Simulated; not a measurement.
Surface: beta-cristobalite SiO2(100) with geminal silanols, 2x2 cell, lowest Si atoms H-capped and held; cell 10.3 x 10.3 Å; in-plane lattice constant set by hand; about 5 Å thick over the host's atoms, 20 atoms held. Method: PBE-D3(BJ) (plane waves to 420 eV, PAW). Sampling: 1x1x1 k points. The slab states were run without spin polarisation. A thicker slab, a larger cell or a denser mesh can move such energies by a tenth of an eV or more. No zero-point or entropy terms are included. Each state was relaxed from one prepared geometry.

End state of this step: H2O attacks the fragment of GeCl4 (twice exchanged) and HCl forms. Atoms near the product:

```
atom    x (Å)  y (Å)  z (Å)
------  -----  -----  -----
Si(2)   5.137  0.410  5.721
Si(3)   5.465  5.484  5.736
O(18)   4.916  4.203  4.875
O(44)   3.733  1.012  6.330
H(45)   2.896  0.489  6.446
O(46)   6.250  0.071  6.885
H(47)   6.291  0.767  7.577
O(48)   6.882  5.120  6.485
H(49)   6.803  4.383  7.135
O(50)   4.303  5.863  6.836
Ge(a0)  2.935  4.927  7.415
Cl(a2)  2.298  5.790  9.244
Cl(a3)  6.166  2.836  8.608
O(c0)   3.486  3.254  7.803
H(c1)   4.804  3.072  8.261
H(c2)   3.419  2.542  7.099
```

Question: What energy does it take to move HCl into the gas, one a cell, with the surface relaxed behind it, and what are its closest contacts before it leaves?

Answer: 0.67 eV. Its closest contacts to the rest of the cell: H(c1)...O(c0) 1.41 Å, H(c1)...H(c2) 1.88 Å, Cl(a3)...H(49) 2.23 Å. The HCl is already formed here, but a strong hydrogen bond from H(c1) to O(c0) stretches its H–Cl bond, and the energy includes breaking that hydrogen bond.

The cristobalite slab is an idealised model of a hydroxylated silica surface, not a relaxed bulk phase.
